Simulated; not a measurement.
Consider a 32-atom cell of (Ru,W) started in the hexagonal close-packed structure, site fractions Ru 0.750, W 0.250, short-range order 0.00 among the nearest mixed sites of the first mixed sublattice (0 is random, a negative value favours unlike neighbours), space group P1 at the end. Its start:

```xyz
32
Lattice="1.3894 -7.1582 -4.4511 -1.4100 7.1440 -4.4343 6.8707 2.3642 4.4629" Properties=species:S:1:pos:R:3 pbc="T T T"
Ru     1.4128    -0.7382    -3.2524
W     -0.0835     1.6019    -3.4732
Ru     1.3867    -5.5803    -3.3345
W      2.8214     6.2246    -3.1668
Ru     2.7038     1.5712    -3.2933
W      2.8369     1.6303     1.2528
Ru     1.2974     3.9284    -3.2698
W      2.7305    -3.2098    -3.4750
Ru     0.0635     6.4088    -3.3901
Ru     6.9110    -0.7723     1.1115
Ru     5.5085     1.5154     1.0755
Ru     4.0977     3.9705    -3.3595
Ru     4.0972     3.9504     1.1724
Ru     4.0972    -0.8526    -3.2690
Ru     5.4981     6.4008     1.1497
Ru     5.5415     1.5401    -3.3044
W      2.7143    -1.7031    -1.0749
W      1.2646     0.8631    -1.0796
Ru     1.3334     0.7635    -5.5629
Ru     4.1434     5.5078    -1.0180
W      4.0904     0.7859    -1.1937
Ru     4.1174     0.7472    -5.5231
Ru     2.7264     3.1813    -1.1143
Ru     4.0742    -3.9397    -1.0781
Ru     2.7023    -1.5706    -5.5457
Ru     0.0042     3.1589    -5.5943
Ru     6.8974     0.7885     3.3145
Ru     5.4217     3.0786    -1.0968
Ru     6.8610    -4.0239    -1.1851
Ru     5.4727    -1.5326    -1.0697
Ru     1.3233    -4.0293    -5.5823
W      6.9437     0.7915    -1.0956
```

All values below come from PBE (plane waves to 420 eV, PAW). Spin–orbit coupling is left out; the runs are not spin-polarised; with elements this heavy it can move edges by tenths of an eV. Its k-point mesh 5×5×5, Fermi–Dirac width 0.05 eV.

Predict the alloy's volume and bond lengths.


```
Item                                                                                              Result
---------------------------------------------------------  ---------------------------------------------
volume per atom                                                                                 14.38 Å³
Ru–Ru bonds (within 1.22 times the sum of covalent radii)  2.725 Å on average, from 2.668 to 2.806 (108)
Ru–W bonds (within 1.22 times the sum of covalent radii)                         2.620 Å at the shortest
W–W bonds (within 1.22 times the sum of covalent radii)                          2.763 Å at the shortest
```
